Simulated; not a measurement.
Thickness series in ZrSe2

Base system: ZrSe$_{2}$ in the CdI2 type structure (space group P-3m1, No. 164; a = 3.735 Å, c = 6.032 Å; layered, stacked along the Cartesian z axis).

Free-standing slabs (3 atom(s) a layer) normal to the stacking axis with 15 Å of vacuum; in-plane cell relaxed.

Levels (PAW): PBE-D3(BJ) (420 eV, no spin-orbit coupling); r2SCAN+rVV10 (500 eV, no SOC).

The base cell above is that of PBE-D3(BJ); each level relaxes its own structures.

```csv
case,"band gap, PBE-D3(BJ)","band gap, r2SCAN+rVV10"
1 layer,0.38 eV,[?]
2 layers,0.27 eV,[?]
3 layers,0.22 eV,0.72 eV
```

**Question.** Complete the table.

**Answer.** 
- 1 layer, band gap, r2SCAN+rVV10: 0.84 eV
- 2 layers, band gap, r2SCAN+rVV10: 0.76 eV

PBE-D3(BJ) lies below r2SCAN+rVV10 in every row, by 0.46 eV to 0.50 eV. They put the cases in the same order.

No phonon test of stability was made. All final runs are without spin polarisation. A zero or small gap of ZrSe2 can be the functional's error rather than a property of the material.
